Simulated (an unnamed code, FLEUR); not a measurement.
An unnamed-code input for a self-consistent single point of Cu3N (Pm-3m, 4 atoms in the cell) (DFT, PBE+U, plane waves, PAW files):

Unnamed-code input:
```yaml
# Cu3N
crystal:
  lattice:
    - [3.749860, 0.000000, 0.000000]
    - [0.000000, 3.749860, 0.000000]
    - [0.000000, 0.000000, 3.749860]
  atoms:
    - { symbol: Cu, position: [0.000000, 0.000000, 0.500000] }
    - { symbol: Cu, position: [0.500000, 0.000000, 0.000000] }
    - { symbol: Cu, position: [0.000000, 0.500000, 0.000000] }
    - { symbol: N, position: [0.000000, 0.000000, 0.000000] }
kpoints:
  mp_grid:
    grid: [6, 6, 6]
hamiltonian:
  xc: pbe
  pseudopotentials:
    kind: paw
  hubbard:
    sites:
      - { species: Cu, l: d, u_eff: 2.0 }
    projectors: ortho-atomic
scf:
  occupations:
    method: fermi_dirac
    width: 0.01 Ry
output:
  forces: true
  eigenvalues: true
  stress: true
```

**Question.** Translate this input to FLEUR.

**Answer.** One input that does it (others would too):

Input of the input generator:

```
Cu3N FLAPW
&input film=f /
7.0862084057 0.0000000000 0.0000000000
0.0000000000 7.0862084057 0.0000000000
0.0000000000 0.0000000000 7.0862084057
1.0
1.0 1.0 1.0

4
29 0.0000000000 0.0000000000 0.5000000000
29 0.5000000000 0.0000000000 0.0000000000
29 0.0000000000 0.5000000000 0.0000000000
7 0.0000000000 0.0000000000 0.0000000000

&comp jspins=1 /
&kpt div1=6 div2=6 div3=6 gamma=t /
&end /
```

```xml
<?xml version="1.0" encoding="UTF-8" standalone="no"?>
<fleurInput fleurInputVersion="0.39">
   <comment>
      Cu3N FLAPW                                                                                          
   </comment>
   <calculationSetup>
      <cutoffs Kmax="4.7" Gmax="16.4" GmaxXC="16.4" numbands="0"/>
      <scfLoop itmax="80" minDistance="0.00001" maxIterBroyd="15" imix="Anderson" alpha="0.05" precondParam="0.0" spinf="2.0"/>
      <coreElectrons ctail="T" frcor="F" kcrel="0" coretail_lmax="0"/>
      <xcFunctional name="pbe" relativisticCorrections="F"/>
      <magnetism jspins="1"/>
      <soc l_soc="F" theta="0.0" phi="0.0" spav="F"/>
      <expertModes spex="0" secvar="F"/>
      <geometryOptimization l_f="T" forcealpha="1.0" forcemix="BFGS" epsdisp="0.00001" epsforce="0.00001"/>
      <ldaU l_linMix="F" mixParam="0.05" spinf="1.0"/>
   </calculationSetup>
   <cell>
      <bzIntegration valenceElectrons="38.0" mode="hist" fermiSmearingEnergy="0.00499791">
         <kPointListSelection listName="default-1"/>
         <!-- k-points included here -->
         <xi:include xmlns:xi="http://www.w3.org/2001/XInclude" href="kpts.xml"> </xi:include>
      </bzIntegration>
      <!-- symmetry operations included here -->
      <xi:include xmlns:xi="http://www.w3.org/2001/XInclude" href="sym.xml"> </xi:include>
      <bulkLattice scale="1.0">
         <bravaisMatrix>
            <row-1>    7.0862084056999999     0.0000000000000000     0.0000000000000000</row-1>
            <row-2>    0.0000000000000000     7.0862084056999999     0.0000000000000000</row-2>
            <row-3>    0.0000000000000000     0.0000000000000000     7.0862084056999999</row-3>
         </bravaisMatrix>
      </bulkLattice>
   </cell>
   <atomSpecies>
      <species name="Copper (Cu)" element="Cu" atomicNumber="29">
         <mtSphere radius="2.12" gridPoints="731" logIncrement="0.017"/>
         <atomicCutoffs lmax="8" lnonsphr="6"/>
         <electronConfig flipSpins="F">
            <coreConfig>(1s1/2) (2s1/2) (2p1/2) (2p3/2) (3s1/2) (3p1/2) (3p3/2)</coreConfig>
            <valenceConfig>(4s1/2) (3d3/2) (3d5/2)</valenceConfig>
            <stateOccupation state="(4s1/2)" spinUp="0.5" spinDown="0.5"/>
         </electronConfig>
         <energyParameters s="4" p="4" d="3" f="4"/>
         <ldaU l="2" U="2.0" J="0.0" l_amf="F"/>
      </species>
      <species name="Nitrogen (N)" element="N" atomicNumber="7">
         <mtSphere radius="1.20" gridPoints="415" logIncrement="0.025"/>
         <atomicCutoffs lmax="6" lnonsphr="4"/>
         <electronConfig flipSpins="F">
            <coreConfig>(1s1/2)</coreConfig>
            <valenceConfig>(2s1/2) (2p1/2) (2p3/2)</valenceConfig>
            <stateOccupation state="(2p1/2)" spinUp="0.5" spinDown="0.5"/>
            <stateOccupation state="(2p3/2)" spinUp="1.0" spinDown="1.0"/>
         </electronConfig>
         <energyParameters s="2" p="2" d="3" f="4"/>
      </species>
   </atomSpecies>
   <atomGroups>
      <atomGroup species="Copper (Cu)">
         <relPos label="                   1">.0000000000 .0000000000 1.000/2.000</relPos>
         <relPos label="                   2">1.000/2.000 .0000000000 .0000000000</relPos>
         <relPos label="                   3">.0000000000 1.000/2.000 .0000000000</relPos>
         <force calculate="T" relaxXYZ="TTT"/>
      </atomGroup>
      <atomGroup species="Nitrogen (N)">
         <relPos label="                   4">.0000000000 .0000000000 .0000000000</relPos>
         <force calculate="T" relaxXYZ="TTT"/>
      </atomGroup>
   </atomGroups>
   <output dos="F" band="F" slice="F">
      <checks vchk="F" cdinf="F"/>
      <bandDOS minEnergy="-.5*Htr" maxEnergy="0.5*Htr" sigma="0.015" storeEVData="T"/>
      <vacuumDOS vacdos="F" integ="F" star="F" nstars="0" locx1="0.0" locy1="0.0" locx2="0.0" locy2="0.0" nstm="0" tworkf="0.0"/>
      <unfoldingBand unfoldBand="F" supercellX="1" supercellY="1" supercellZ="1"/>
      <plotting iplot="0" polar="F">
         <plot TwoD="T" vec1="  1.0  0.0  0.0" vec2="  0.0  1.0  0.0" vec3="  0.0  0.0  1.0" zero="  0.0  0.0  0.0" file="plot"/>
      </plotting>
      <chargeDensitySlicing numkpt="0" minEigenval="0.0" maxEigenval="0.0" nnne="0" pallst="F"/>
      <specialOutput eonly="F"/>
      <magneticCircularDichroism mcd="F" energyLo="-10.0" energyUp="0.0"/>
   </output>
  <!-- We include the file relax.xml here to enable relaxations (see documentation) -->
  <xi:include xmlns:xi="http://www.w3.org/2001/XInclude" href="relax.xml"> <xi:fallback/> </xi:include>
</fleurInput>
```

Basis settings and potentials, where a program has them, do not carry over. Nor do the stress, which this FLEUR input does not ask for, and the Hubbard projectors: FLEUR applies U to the d functions inside the muffin-tin spheres, not to orthogonalised atomic orbitals, so the same U gives a somewhat different correction. The U and the smearing width are set in the XML file, not in the generator's input. This input uses DFT, PBE+U, all-electron FLAPW (FLEUR), scalar-relativistic valence. The width in Ry is rounded to four decimals.

The starting cell comes from a database of computed structures (which also holds hypothetical and non-ambient phases and stackings), without a prior relaxation at this level. Its lattice was rescaled by a random factor within 2.5 % of one.
